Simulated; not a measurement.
Terminations of the (0001) surface of hcp Zr, measured from the surface 'clean 1x1'. Atoms come from or go to: Ga: alpha gallium, In: tetragonal indium, Nb: bcc Nb, Ni: fcc Ni, ferromagnetic, Os: hcp Os, Re: hcp Re, V: bcc V, Y: hcp Y, Zn: hcp Zn, Zr: hcp Zr. ΔE is the energy of forming the row's surface from that one (negative: more stable at these reservoirs); the vacuum level's shift is aligned on the shared bottom. No zero-point or thermal terms. These are constructed structures in small cells; real faces may alloy, dewet or reconstruct in larger ones, and not all known structures of the face are among them. Slabs of about 13 Å with all that they carry, Fermi-Dirac smearing of 0.1 eV. Bottom of the slabs: a bare face, its two planes held. Relaxed from the named starts with such symmetry as they have, on meshes of like density; energies extrapolated to zero smearing; no spin-orbit coupling, no U. Spin-polarised runs, if any, are marked in brackets, and their order is one that fits the cell; the others ran without spin. A dash marks a value that is undefined for that row (no clear gap, or no work function of a gapped slab) or was not read reliably on its mesh.

These are PBE (plane waves to 420 eV, PAW) values and carry that method's errors.

```csv
surface,atoms added per 1x1,ΔE per 1x1 (eV),shift of the vacuum level (eV),work function (eV)
a layer of Y in place of the second plane,"+1 Y, -1 Zr",?,0.03,4.20
"a layer of Ni in place of the second plane (1 Zr–Zr bonds formed) [spin, 0.5 μB a cell]","+1 Ni, -1 Zr",-0.12,-0.16,4.01
a pseudomorphic layer of Nb in the host's stacking,+1 Nb,0.89,0.09,4.27
a pseudomorphic layer of In in the host's stacking,+1 In,?,0.19,4.36
a pseudomorphic layer of Zn in the host's stacking,+1 Zn,-0.31,-0.43,3.75
a layer of Re in place of the second plane (1 Zr–Zr bonds formed),"+1 Re, -1 Zr",0.44,-0.25,3.94
a layer of In in place of the second plane,"+1 In, -1 Zr",-0.22,-0.03,4.14
a pseudomorphic layer of Os in the host's stacking,+1 Os,0.79,0.09,4.26
"a pseudomorphic layer of V in the host's stacking [spin, 2.3 μB a cell]",+1 V,0.89,-0.65,3.53
a layer of Ga in place of the second plane,"+1 Ga, -1 Zr",?,-0.02,4.15
```

### Question
What belongs in the gaps?

### Answer

- a layer of Y in place of the second plane, ΔE per 1x1 (eV): 0.41
- a pseudomorphic layer of In in the host's stacking, ΔE per 1x1 (eV): -0.78
- a layer of Ga in place of the second plane, ΔE per 1x1 (eV): -0.47
